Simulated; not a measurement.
The structure below was relaxed with r2SCAN/PAW, without spin-orbit coupling.

```xyz
2
Lattice="0.0000 2.6231 2.6231 2.6231 0.0000 2.6231 2.6231 2.6231 0.0000" Properties=species:S:1:pos:R:3 pbc="T T T"
Sn     0.0000     0.0000     0.0000
Be     2.6231     2.6231     2.6231
```

Question: Find the space group and the Wyckoff positions.

Answer: Space group Fm-3m (No. 225); a = b = c = 5.246 Å, α = β = γ = 90.00°

```json
[
 {"atom": "Sn", "site": "4a", "symmetry": "m-3m", "x": "0.0000", "y": "0.0000", "z": "0.0000"},
 {"atom": "Be", "site": "4b", "symmetry": "m-3m", "x": "0.5000", "y": "0.5000", "z": "0.5000"}
]
```

Question: Describe the coordination.

Answer: The crystal has 8 atoms in its conventional cell. Lattice parameters: a = b = c = 5.246 Å, α = β = γ = 90.00°. Sn sees 6 Be at 2.623 Å and 12 Sn at 3.710 Å. Be has 6 Sn at 2.623 Å (octahedral). (Neighbours: up to the widest gap in distance over summed covalent radii, below 1.35, at either atom.)

Swap products start from the parent's structure and symmetry; they can be hypothetical, and stability was not tested.
